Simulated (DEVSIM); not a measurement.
Structure: TiN/SiO2/p-GaAs capacitor, at 300 K.

```tsv
layer (left to right)	material	thickness (nm)	Na (cm⁻³)
1	SiO2	3.20	-
2	GaAs	15000	1.9e15
```

Metal gate on the left, work function 4.7 eV. Fixed charge at the semiconductor interface -1.6e11 cm⁻² (in units of +e); no interface traps.

This is a model device: material constants are rounded textbook-type values typed into the input, and sizes, dopings and lifetimes were drawn at random. Values at 300 K.

```csv
parameter,SiO2,GaAs
gap (eV),9,1.424
affinity (eV),0.9,4.07
permittivity,3.9,12.9
Nc (cm⁻³),-,4.7e17
Nv (cm⁻³),-,9e18
```

DEVSIM, 1D Poisson equation in equilibrium, Boltzmann statistics, complete ionisation; no quantum confinement or tunnelling. Metal contacts follow the ideal Schottky-Mott rule: no Fermi-level pinning, no interface dipoles.

Q: Tabulate band edges, carrier densities and field at 0.1 V on the gate.

A: Energies count from the Fermi level of the right contact; mesh points crowd at the junctions.

```csv
x (μm),Ec (eV),Ev (eV),n (cm⁻³),p (cm⁻³),field (V/cm)
0.000,3.700,-5.300,< 1e2,< 1e2,130000
0.001160,3.716,-5.285,< 1e2,< 1e2,130000
0.002401,3.732,-5.268,< 1e2,< 1e2,130000
0.003511,0.573,-0.851,1.1e8,46000,18000
0.006697,0.579,-0.845,8.8e7,57000,18000
0.01291,0.590,-0.834,5.8e7,88000,18000
0.02827,0.617,-0.807,2.0e7,250000,17000
0.08510,0.711,-0.713,530000,9500000,16000
0.2025,0.878,-0.546,830,6.1e9,13000
0.4699,1.122,-0.302,< 1e2,7.6e13,5600
1.131,1.205,-0.219,< 1e2,1.9e15,18
3.578,1.205,-0.219,< 1e2,1.9e15,≈ 0
8.229,1.205,-0.219,< 1e2,1.9e15,≈ 0
12.20,1.205,-0.219,< 1e2,1.9e15,≈ 0
14.12,1.205,-0.219,< 1e2,1.9e15,≈ 0
14.64,1.205,-0.219,< 1e2,1.9e15,≈ 0
14.85,1.205,-0.219,< 1e2,1.9e15,≈ 0
14.94,1.205,-0.219,< 1e2,1.9e15,≈ 0
14.98,1.205,-0.219,< 1e2,1.9e15,≈ 0
15.00,1.205,-0.219,< 1e2,1.9e15,≈ 0
15.00,1.205,-0.219,< 1e2,1.9e15,≈ 0
15.00,1.205,-0.219,< 1e2,1.9e15,≈ 0
```
